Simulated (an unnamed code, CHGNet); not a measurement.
For rutile ZnF2, the machine-learned potential CHGNet-r²SCAN (trained on r²SCAN data) gives:

```
Quantity                          Value
------------------------------  -------
equilibrium lattice constant a  4.706 Å
lattice parameter c             3.135 Å
```

### Question
What does HSE06 (unnamed code, PAW) give for the same quantities?

### Answer

- lattice constant a: 4.740 Å (increases by 0.7 %)
- lattice parameter c: 3.142 Å (grows by 0.2 %)

For comparison: lattice constant a 4.704 Å (measured, room temperature, not corrected to a static lattice; as tabulated in Kurzydłowski et al. (2020), arXiv:1912.01850); lattice parameter c 3.134 Å (measured, room temperature, no zero-point or thermal correction; as tabulated in Kurzydłowski et al. (2020), arXiv:1912.01850).

Changes are worked out from the printed values.

Unless a cell is named, each level is at its own relaxed cell (CHGNet-r²SCAN 11.57, HSE06 11.76 Å³/atom).

The unnamed code's density-functional and Hartree–Fock values are scalar-relativistic unless marked +SOC, with PAW data made under PBE.
